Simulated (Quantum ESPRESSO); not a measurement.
Quantum ESPRESSO run on CsPbI3 (yellow non-perovskite δ phase, Pnma, 20 atoms in the cell): self-consistent single point.

Method of the run: PBE, GBRV 1.5 ultrasoft (PBE) pseudopotentials (plane waves; Quantum ESPRESSO).

```yaml
crystal:
  lattice:
    - [10.49069, 0.00000, 0.00000]
    - [0.00000, 4.77443, 0.00000]
    - [0.00000, 0.00000, 17.76073]
  atoms:
    - { symbol: Cs, position: [0.08128, 0.75000, 0.67212] }
    - { symbol: Cs, position: [0.91872, 0.25000, 0.32788] }
    - { symbol: Cs, position: [0.41872, 0.25000, 0.17212] }
    - { symbol: Cs, position: [0.58128, 0.75000, 0.82788] }
    - { symbol: Pb, position: [0.16185, 0.25000, 0.93922] }
    - { symbol: Pb, position: [0.83815, 0.75000, 0.06078] }
    - { symbol: Pb, position: [0.33815, 0.75000, 0.43922] }
    - { symbol: Pb, position: [0.66185, 0.25000, 0.56078] }
    - { symbol: I, position: [0.33721, 0.75000, 0.00204] }
    - { symbol: I, position: [0.66279, 0.25000, 0.99796] }
    - { symbol: I, position: [0.16279, 0.25000, 0.50204] }
    - { symbol: I, position: [0.83721, 0.75000, 0.49796] }
    - { symbol: I, position: [0.02927, 0.25000, 0.11231] }
    - { symbol: I, position: [0.97073, 0.75000, 0.88769] }
    - { symbol: I, position: [0.47073, 0.75000, 0.61231] }
    - { symbol: I, position: [0.52927, 0.25000, 0.38769] }
    - { symbol: I, position: [0.29632, 0.25000, 0.78731] }
    - { symbol: I, position: [0.70368, 0.75000, 0.21269] }
    - { symbol: I, position: [0.20368, 0.75000, 0.28731] }
    - { symbol: I, position: [0.79632, 0.25000, 0.71269] }
```

Reference input (self-consistent single point, DFT, PBE, plane waves, GBRV 1.5 ultrasoft (PBE) pseudopotentials): ecutwfc = 40 Ry; ecutrho = 200 Ry; occupations = fixed; potentials = {Cs: cs_pbe_v1.uspp.F.UPF, Pb: pb_pbe_v1.uspp.F.UPF, I: i_pbe_v1.uspp.F.UPF}; K_POINTS = automatic 2 3 1 0 0 0; nbnd = 94; conv_thr = 1e-09 Ry; mixing_beta = 0.4. This run's input differs from it in these lines:

```diff
@@ -51,3 +51,3 @@
 K_POINTS {automatic}
-2 3 1  0 0 0
+2 3 1  1 1 1
```

Log, with long lists cut:

```
     Self-consistent Calculation

     iteration #  1     ecut=    40.00 Ry     beta= 0.40

     Threshold (ethr) on eigenvalues was too large:
     Diagonalizing with lowered threshold

     negative rho (up, down):  6.490E-02 0.000E+00

     total energy              =   -1698.12382357 Ry
     estimated scf accuracy    <       0.43716278 Ry

     iteration #  2     ecut=    40.00 Ry     beta= 0.40

     negative rho (up, down):  6.493E-02 0.000E+00

     total energy              =   -1698.21973499 Ry
     estimated scf accuracy    <       0.06192958 Ry

     iteration #  3     ecut=    40.00 Ry     beta= 0.40

     negative rho (up, down):  6.463E-02 0.000E+00

     total energy              =   -1698.23134025 Ry
     estimated scf accuracy    <       0.00850254 Ry

   [... 7 blocks of this kind left out ...]

     iteration # 11     ecut=    40.00 Ry     beta= 0.40

     negative rho (up, down):  6.516E-02 0.000E+00

     total energy              =   -1698.23318782 Ry
     estimated scf accuracy    <          2.2E-09 Ry

     iteration # 12     ecut=    40.00 Ry     beta= 0.40

     negative rho (up, down):  6.516E-02 0.000E+00
     End of self-consistent calculation

     highest occupied, lowest unoccupied level (ev):     3.4245    6.6967

!    total energy              =   -1698.23318782 Ry
     estimated scf accuracy    <          4.3E-10 Ry

     convergence has been achieved in  12 iterations

     negative rho (up, down):  6.516E-02 0.000E+00

     Forces acting on atoms (cartesian axes, Ry/au):

     atom    1 type  1   force =     0.00000743   -0.00000000   -0.00021955
     atom    2 type  1   force =    -0.00000743    0.00000000    0.00021955
     atom    3 type  1   force =    -0.00000743   -0.00000000   -0.00021955
     atom    4 type  1   force =     0.00000743   -0.00000000    0.00021955
     atom    5 type  2   force =    -0.00340584   -0.00000000    0.00461572
     atom    6 type  2   force =     0.00340584    0.00000000   -0.00461572
   [... lines left out ...]
     Total force =     0.026972     Total SCF correction =     0.000059
   [... lines left out ...]

     negative rho (up, down):  6.516E-02 0.000E+00
          total   stress  (Ry/bohr**3)                   (kbar)     P=       13.85
   0.00009163   0.00000000   0.00000000           13.48        0.00        0.00
   0.00000000   0.00009257   0.00000000            0.00       13.62        0.00
   0.00000000   0.00000000   0.00009830            0.00        0.00       14.46

   JOB DONE.
```

The run converged in 12 iterations. Against the reference run the free energy falls by 2.0 meV/atom, the pressure stays at 1.39 GPa, the largest force moves little (0.226 to 0.230 eV/Å) and the gap on the mesh goes from 2.540 to 3.272 eV.

The starting cell comes from a database of computed structures (which also holds hypothetical and non-ambient phases and stackings), without a prior relaxation at this level. Its lattice was rescaled by a random factor within 2.5 % of one. Spin-orbit coupling is off. Another mesh or the band path of this cell gives a smaller gap, so this value is not converged in the mesh.

Cost on one core of a shared machine: roughly 5 min.
